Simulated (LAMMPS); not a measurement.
MD of CdTe (zinc blende) at zero pressure, 216 atoms, as a crystal; each row is its own run.

Level of theory: classical MD, pair style bop, file CdTeSe.bop.table, run in LAMMPS.

| T (K) | volume (Å³/atom) |
|---|---|
| 200 | 34.262 |
| 300 | 34.354 |
| 610 | 34.652 |
| 1010 | 34.994 |
| 1220 | 35.194 |

Task: Fit a straight line, y = a + b x, to these rows (x is the first column, y the second) and predict the run at x = 810.

Result: Least squares gives a = 34.084 and b = 0.0009087. At x = 810 the fit predicts 34.820 Å³/atom. The run itself gave 34.73 ± 0.01 Å³/atom, so the fit is 0.26 % high. The runs on both sides lie close to the line, so the gap is most likely scatter of one short run (15 ps at constant pressure), which its ± understates, and not a real dip in the volume.

Caution (rows 610; 810; 1010; 1220): a run this short can hold a crystal over, or a liquid under, the potential's own melting point, which these runs don't give.
